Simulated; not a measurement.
Band offset of SrTiO3/PbTiO3 (001) on LaAlO3 by the potential line-up, from a (001) superlattice of 4 unit cells of SrTiO3 and 4 of PbTiO3 (both in the cubic perovskite type), in-plane lattice that of LaAlO3 strained by -1 %; the cell holds Sr4O24Ti8Pb4 (PbTiO3 held in this type, which need not be the stable form; untilted and non-polar, as the cell's symmetry holds it, where a distortion can lie lower; ending in P4/mmm with a mean c/a of 1.09, so no longer cubic). Offsets are the edge of PbTiO3 less that of SrTiO3.

Level of theory: PBE (plane waves to 420 eV, PAW). Spin–orbit coupling is left out; the runs are not spin-polarised; with elements this heavy it can move edges by tenths of an eV. Its k-point mesh 6×6×1, Fermi–Dirac width 0.01 eV.

```csv
quantity (eV),SrTiO3,PbTiO3
valence edge over the bulk's mean potential (PBE),6.532,5.959
conduction edge over the same (PBE),8.330,7.285
```

In the superlattice the mean electrostatic potential energy in PbTiO3 lies +1.073 eV against that in SrTiO3 (PBE).

### Question
Work out the offsets.

### Answer
Valence: 5.959 − (6.532) + (+1.073) = +0.500 eV. Conduction: 7.285 − (8.330) + (+1.073) = +0.028 eV.
